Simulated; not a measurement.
```xyz
12
Lattice="2.4895 0.0000 0.0000 -1.2447 2.1560 0.0000 0.0000 0.0000 24.4103" Properties=species:S:1:pos:R:3 pbc="T T T"
Ni     0.0000     0.0000     0.0000
Ni     0.0000     1.4373     2.0385
Ni     0.0000     2.8746     4.0694
Ni     0.0000     0.0000     6.1026
Ni     0.0000     1.4373     8.1357
Ni     0.0000     2.8746    10.1667
Ni     0.0000     0.0000    12.2051
Ni     0.0000     2.8746    14.2436
Ni     0.0000     1.4373    16.2746
Ni     0.0000     0.0000    18.3077
Ni     0.0000     2.8746    20.3409
Ni     0.0000     1.4373    22.3718
```
Starting moments (μB, in the order of the record's atoms Ni Ni Ni Ni Ni Ni Ni Ni Ni Ni Ni Ni): 0.7 0.7 0.7 0.7 0.7 0.7 0.7 0.7 0.7 0.7 0.7 0.7.

All values below come from PBE (plane waves to 420 eV, PAW). Scalar-relativistic, without spin–orbit coupling. Its k-point mesh 27×27×4, Fermi–Dirac width 0.1 eV.

Q: This stack holds a planar fault. Which, and at what energy?

A: 2 × twin boundary in 3C of Ni (started ferromagnetic), layers hccccchccccc; about 75 mJ/m² each.
